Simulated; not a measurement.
Surface energy of the (31-40) surface of hcp Os in its 1x1 cell, outermost plane spacing 0.22 Å in the ideal cut, worked from total energies, which count from the potentials' own zero.

Method: PBEsol, at the PBE geometry (plane waves to 420 eV, PAW).

Slab: 32 atoms, 10.1 Å thick at the start (thin: gaps and levels are the slab's own); k 9x4x1, smearing 0.1 eV, dipole-corrected; single point; on the structure that PBE left under its start's symmetry; no spin, no spin-orbit, no U.

```csv
quantity,value
"slab, Os32",-360009.7148 eV
"bulk cell, Os2, on the slab's in-plane mesh",-22502.0922 eV
area of one face,43.163 Å²
```

### Question
What surface energy follows, as the mean over the slab's two faces?

### Answer
the slab holds N = 16 bulk cells, so E(slab) − N·E(bulk) = 23.761 eV. Divided by 2A = 86.33 Å² this is 275.2 meV/Å², and with 1 eV/Å² = 16.02 J/m², γ = 4.41 J/m².
